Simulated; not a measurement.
Time series of an NVE run of Mo (bcc), cell Mo54, with the crystal as the starting point, held near 4 GPa [in the run: it stayed crystalline; density 10.21 g/cm³]. These are PBE (plane waves, PAW) values and carry that method's errors. Free energies are counted from the first row's. On the run's last frame a denser k-mesh moved the forces by 0.088 eV/Å rms, the static pressure by 0.51 GPa and the free energy by -8 meV/atom, which is about how far such values are converged.

| t (fs) | F − F0 (eV) | E_kin (eV) | P (GPa) |
|---|---|---|---|
| 0.0 | 0.000 | 2.247 | 4.07 |
| 96.0 | 0.229 | 2.020 | 4.17 |
| 192.0 | 0.157 | 2.091 | 4.10 |
| 288.0 | 0.143 | 2.104 | 4.11 |
| 384.0 | 0.294 | 1.954 | 4.22 |
| 480.0 | 0.218 | 2.030 | 4.17 |
| 576.0 | 0.025 | 2.222 | 4.11 |
| 672.0 | 0.259 | 1.989 | 4.14 |
| 768.0 | 0.271 | 1.977 | 4.19 |
| 864.0 | 0.116 | 2.131 | 4.12 |
| 960.0 | 0.397 | 1.851 | 4.19 |
| 1056.0 | 0.298 | 1.950 | 4.22 |
| 1152.0 | 0.414 | 1.835 | 4.27 |
| 1248.0 | 0.189 | 2.059 | 4.12 |
| 1344.0 | 0.265 | 1.983 | 4.20 |
| 1440.0 | 0.456 | 1.792 | 4.24 |
| 1536.0 | -0.100 | 2.347 | 4.04 |
| 1632.0 | 0.248 | 1.999 | 4.21 |
| 1728.0 | 0.184 | 2.064 | 4.15 |
| 1824.0 | 0.011 | 2.236 | 4.03 |
| 1920.0 | 0.279 | 1.969 | 4.16 |
| 2016.0 | 0.247 | 2.001 | 4.19 |
| 2112.0 | 0.193 | 2.054 | 4.16 |
| 2208.0 | -0.112 | 2.359 | 4.00 |
| 2304.0 | 0.092 | 2.155 | 4.15 |
| 2400.0 | 0.013 | 2.234 | 4.09 |
| 2496.0 | -0.141 | 2.387 | 3.97 |
| 2592.0 | 0.150 | 2.098 | 4.14 |
| 2688.0 | 0.093 | 2.154 | 4.11 |
| 2784.0 | 0.174 | 2.074 | 4.17 |
| 2880.0 | 0.258 | 1.990 | 4.22 |
| 2976.0 | 0.085 | 2.162 | 4.06 |
| 3072.0 | 0.080 | 2.168 | 4.19 |
| 3168.0 | 0.157 | 2.090 | 4.12 |
| 3264.0 | -0.035 | 2.282 | 4.07 |
| 3360.0 | 0.250 | 1.998 | 4.18 |
| 3456.0 | 0.134 | 2.113 | 4.06 |
| 3552.0 | 0.282 | 1.966 | 4.26 |
| 3648.0 | 0.280 | 1.967 | 4.15 |
| 3744.0 | -0.116 | 2.363 | 4.02 |
| 3840.0 | 0.283 | 1.965 | 4.24 |
| 3936.0 | -0.181 | 2.427 | 3.96 |
| 4032.0 | -0.131 | 2.378 | 4.04 |
| 4128.0 | 0.405 | 1.843 | 4.25 |
| 4224.0 | 0.022 | 2.225 | 4.06 |
| 4320.0 | 0.335 | 1.913 | 4.16 |
| 4416.0 | 0.222 | 2.025 | 4.17 |
| 4512.0 | 0.285 | 1.964 | 4.20 |
| 4608.0 | 0.004 | 2.242 | 4.02 |
| 4704.0 | 0.101 | 2.147 | 4.12 |
| 4800.0 | 0.381 | 1.867 | 4.22 |
| 4896.0 | -0.035 | 2.282 | 4.02 |

Estimate the mean temperature and pressure of the run and judge its energy conservation.

With 3N − 3 = 159 degrees of freedom, T = 2⟨E_kin⟩/((3N − 3)k_B) = 306 K over all steps; mean pressure 4.13 GPa; F + E_kin drifts by 0.00 meV/atom per ps, negligible against the kinetic energy of 39 meV/atom.
